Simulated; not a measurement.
**The (21-32) surface of TiB2 in its 1x1 cell (cut with top plane Ti, bottom plane Ti), outermost plane spacing 0.28 Å in the ideal cut, with 1 Ti a cell over the bulk's ratio**

The numbers are results of PBE (plane waves to 420 eV, PAW), not measurements.

Slab: 37 atoms, B24Ti13, 10.1 Å thick at the start (thin: gaps and levels are the slab's own); k 9x6x1, smearing 0.1 eV, dipole-corrected; all atoms relaxed; held to the start's symmetry, so lower structures may exist; no spin, no spin-orbit, no U.

```json
{
  "work_function_of_the_top_face": "3.58 eV",
  "energy_released_by_relaxation": "0.61 eV",
  "cost": "about 20 core-minutes (a rough figure)"
}
```
